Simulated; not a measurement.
Step 5 of a relaxation of a melt-quenched model of amorphous In$_{24}$O$_{37}$Ag$_{2}$. It is a model cell: composition and starting density were chosen by hand, and all elements were melted together.

```
CELL_PARAMETERS angstrom
      9.73995     0.13136     0.02391
      0.13136     9.70619    -0.18402
      0.02391    -0.18402     9.57126
ATOMIC_POSITIONS crystal
  In 0.27899 0.63244 0.17007
  In 0.06631 0.60846 0.87093
  In 0.86771 0.86081 0.70670
  In 0.57535 0.04690 0.72483
  In 0.26092 0.35557 0.67132
  In 0.91291 0.69921 0.27022
  In 0.01078 0.08423 0.33154
  In 0.40567 0.96554 0.07675
  In 0.80035 0.38207 0.21602
  In 0.12546 0.27269 0.02172
  In 0.44979 0.34603 0.25645
  In 0.17465 0.77174 0.49590
  In 0.53858 0.69824 0.43939
  In 0.35376 0.05036 0.43129
  In 0.58158 0.34650 0.56114
  In 0.12915 0.39145 0.35878
  In 0.94004 0.21322 0.69029
  In 0.86553 0.53665 0.57470
  In 0.71643 0.08531 0.04371
  In 0.77588 0.47112 0.89268
  In 0.71582 0.98295 0.41515
  In 0.42289 0.69237 0.79595
  In 0.60330 0.69775 0.10116
  In 0.21597 0.99642 0.78815
  O  0.99575 0.27242 0.20411
  O  0.81427 0.05296 0.23496
  O  0.78687 0.05891 0.81857
  O  0.26090 0.40308 0.14516
  O  0.86779 0.64187 0.78223
  O  0.05707 0.37788 0.57389
  O  0.61663 0.89755 0.02750
  O  0.79060 0.58016 0.10568
  O  0.37067 0.36410 0.47352
  O  0.67190 0.87308 0.60876
  O  0.20307 0.97605 0.56715
  O  0.91573 0.50353 0.35942
  O  0.20009 0.05726 0.02015
  O  0.37694 0.72912 0.58400
  O  0.40138 0.88479 0.29182
  O  0.41945 0.93556 0.82274
  O  0.20530 0.17375 0.34170
  O  0.06858 0.66646 0.08789
  O  0.05779 0.86906 0.28641
  O  0.56858 0.56211 0.90285
  O  0.90063 0.06495 0.52576
  O  0.99326 0.40739 0.91043
  O  0.37020 0.74799 0.01771
  O  0.14297 0.20191 0.78384
  O  0.64446 0.55580 0.55770
  O  0.48521 0.57747 0.24587
  O  0.25786 0.54446 0.79066
  O  0.06020 0.84941 0.83623
  O  0.54935 0.10570 0.50559
  O  0.64427 0.31630 0.34431
  O  0.49118 0.16801 0.10193
  O  0.72710 0.30131 0.02175
  O  0.70428 0.77932 0.31418
  O  0.77698 0.35644 0.68621
  O  0.96223 0.73830 0.53420
  O  0.19048 0.60050 0.36234
  O  0.46536 0.26024 0.73743
  Ag 0.07750 0.88173 0.06265
  Ag 0.48802 0.35110 0.95783
```

Method: PBE, scalar-relativistic without spin-orbit coupling (plane waves to 420 eV, PAW). Sampling: the zone centre alone; Fermi-Dirac width 0.02 eV; no spin polarisation.

Problem. List the forces that the calculation returns.

Solution. 
```json
[
 {"atom": "In1", "Fx": "0.10", "Fy": "-0.22", "Fz": "-0.01"},
 {"atom": "In2", "Fx": "-0.03", "Fy": "-0.01", "Fz": "-0.12"},
 {"atom": "In3", "Fx": "-0.04", "Fy": "-0.08", "Fz": "0.03"},
 {"atom": "In4", "Fx": "-0.03", "Fy": "-0.01", "Fz": "0.02"},
 {"atom": "In5", "Fx": "0.07", "Fy": "-0.02", "Fz": "0.00"},
 {"atom": "In6", "Fx": "0.00", "Fy": "0.02", "Fz": "0.03"},
 {"atom": "In7", "Fx": "-0.03", "Fy": "-0.05", "Fz": "-0.03"},
 {"atom": "In8", "Fx": "0.13", "Fy": "0.02", "Fz": "0.08"},
 {"atom": "In9", "Fx": "-0.07", "Fy": "-0.03", "Fz": "-0.08"},
 {"atom": "In10", "Fx": "-0.05", "Fy": "0.01", "Fz": "-0.03"},
 {"atom": "In11", "Fx": "0.03", "Fy": "-0.07", "Fz": "-0.11"},
 {"atom": "In12", "Fx": "0.02", "Fy": "-0.09", "Fz": "0.00"},
 {"atom": "In13", "Fx": "0.04", "Fy": "0.02", "Fz": "0.05"},
 {"atom": "In14", "Fx": "-0.02", "Fy": "0.00", "Fz": "-0.07"},
 {"atom": "In15", "Fx": "0.04", "Fy": "0.00", "Fz": "-0.01"},
 {"atom": "In16", "Fx": "0.02", "Fy": "0.01", "Fz": "0.03"},
 {"atom": "In17", "Fx": "0.03", "Fy": "0.08", "Fz": "-0.04"},
 {"atom": "In18", "Fx": "-0.02", "Fy": "0.01", "Fz": "0.00"},
 {"atom": "In19", "Fx": "-0.07", "Fy": "0.10", "Fz": "0.00"},
 {"atom": "In20", "Fx": "-0.13", "Fy": "-0.01", "Fz": "0.11"},
 {"atom": "In21", "Fx": "-0.02", "Fy": "0.07", "Fz": "-0.05"},
 {"atom": "In22", "Fx": "0.08", "Fy": "-0.06", "Fz": "0.08"},
 {"atom": "In23", "Fx": "0.05", "Fy": "-0.10", "Fz": "-0.01"},
 {"atom": "In24", "Fx": "-0.06", "Fy": "-0.02", "Fz": "-0.11"},
 {"atom": "O25", "Fx": "0.02", "Fy": "0.05", "Fz": "0.00"},
 {"atom": "O26", "Fx": "-0.02", "Fy": "0.00", "Fz": "0.03"},
 {"atom": "O27", "Fx": "0.01", "Fy": "-0.04", "Fz": "-0.06"},
 {"atom": "O28", "Fx": "-0.03", "Fy": "0.02", "Fz": "-0.01"},
 {"atom": "O29", "Fx": "-0.01", "Fy": "0.01", "Fz": "0.00"},
 {"atom": "O30", "Fx": "0.03", "Fy": "-0.01", "Fz": "0.05"},
 {"atom": "O31", "Fx": "0.00", "Fy": "0.01", "Fz": "0.00"},
 {"atom": "O32", "Fx": "0.01", "Fy": "0.01", "Fz": "0.06"},
 {"atom": "O33", "Fx": "-0.01", "Fy": "0.00", "Fz": "0.05"},
 {"atom": "O34", "Fx": "-0.01", "Fy": "-0.01", "Fz": "-0.05"},
 {"atom": "O35", "Fx": "0.00", "Fy": "0.01", "Fz": "0.01"},
 {"atom": "O36", "Fx": "0.03", "Fy": "-0.02", "Fz": "0.03"},
 {"atom": "O37", "Fx": "-0.13", "Fy": "-0.10", "Fz": "0.10"},
 {"atom": "O38", "Fx": "0.00", "Fy": "0.00", "Fz": "-0.01"},
 {"atom": "O39", "Fx": "0.00", "Fy": "0.08", "Fz": "0.05"},
 {"atom": "O40", "Fx": "-0.02", "Fy": "0.05", "Fz": "0.01"},
 {"atom": "O41", "Fx": "-0.04", "Fy": "0.01", "Fz": "0.02"},
 {"atom": "O42", "Fx": "-0.11", "Fy": "0.28", "Fz": "-0.05"},
 {"atom": "O43", "Fx": "0.05", "Fy": "0.04", "Fz": "-0.09"},
 {"atom": "O44", "Fx": "0.03", "Fy": "0.22", "Fz": "-0.03"},
 {"atom": "O45", "Fx": "-0.03", "Fy": "0.04", "Fz": "0.00"},
 {"atom": "O46", "Fx": "0.00", "Fy": "0.01", "Fz": "-0.03"},
 {"atom": "O47", "Fx": "-0.13", "Fy": "-0.01", "Fz": "0.02"},
 {"atom": "O48", "Fx": "0.00", "Fy": "0.02", "Fz": "0.11"},
 {"atom": "O49", "Fx": "0.00", "Fy": "-0.02", "Fz": "-0.01"},
 {"atom": "O50", "Fx": "0.00", "Fy": "0.03", "Fz": "0.03"},
 {"atom": "O51", "Fx": "0.03", "Fy": "0.00", "Fz": "-0.02"},
 {"atom": "O52", "Fx": "0.21", "Fy": "-0.03", "Fz": "0.07"},
 {"atom": "O53", "Fx": "-0.01", "Fy": "0.01", "Fz": "0.07"},
 {"atom": "O54", "Fx": "-0.01", "Fy": "0.00", "Fz": "0.03"},
 {"atom": "O55", "Fx": "-0.06", "Fy": "-0.14", "Fz": "0.11"},
 {"atom": "O56", "Fx": "0.08", "Fy": "0.01", "Fz": "-0.01"},
 {"atom": "O57", "Fx": "-0.01", "Fy": "0.01", "Fz": "0.03"},
 {"atom": "O58", "Fx": "0.00", "Fy": "-0.01", "Fz": "-0.01"},
 {"atom": "O59", "Fx": "0.03", "Fy": "0.06", "Fz": "0.00"},
 {"atom": "O60", "Fx": "-0.07", "Fy": "0.04", "Fz": "-0.11"},
 {"atom": "O61", "Fx": "-0.03", "Fy": "-0.04", "Fz": "-0.18"},
 {"atom": "Ag62", "Fx": "0.20", "Fy": "-0.16", "Fz": "0.01"},
 {"atom": "Ag63", "Fx": "-0.04", "Fy": "-0.02", "Fz": "0.04"}
]
```
(forces in eV/Å)
